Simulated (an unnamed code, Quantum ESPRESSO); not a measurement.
# One structure in several programs: Li3N (P6/mmm, 4 atoms in the cell)

Zone-centre phonon calculation.

```
Li3N
1.0
    3.57255     0.00000     0.00000
   -1.78628     3.09392     0.00000
    0.00000     0.00000     3.81494
Li N
3 1
Direct
  0.00000   0.00000   0.50000
  0.33333   0.66667   0.00000
  0.66667   0.33333   0.00000
  0.00000   0.00000   0.00000
```

Shared settings, as the unnamed code writes them: kpoints.mp_grid.grid = 6 6 5; scf.occupations.method = fixed. Potentials and cutoffs stand in the table.

| code | model | highest zone-centre frequency, without LO-TO term (cm⁻¹) | ε∞ at this mesh (in plane, along c) | cutoff |
|---|---|---|---|---|
| unnamed code | PBE, default PAW files | 710 | 6.00, 5.60 | 30.9 Ry |
| Quantum ESPRESSO | PBE, SSSP 1.1.2 efficiency (PBE) pseudopotentials | 712 | 6.16, 5.56 | 45 Ry |

The spread over the programs that give each value: highest zone-centre frequency, without LO-TO term within 2.0 cm⁻¹; mean ε∞ at this mesh within 0.10 .

The starting cell comes from a database of computed structures (which also holds hypothetical and non-ambient phases and stackings), without a prior relaxation at this level. Its lattice was rescaled by a random factor within 2.5 % of one. At this geometry both programs find one imaginary optical mode at the zone centre (103i cm⁻¹ in the unnamed code, 105i cm⁻¹ in Quantum ESPRESSO), so the cell is a saddle point held by symmetry, not a minimum.

Keys are those of the unnamed code.
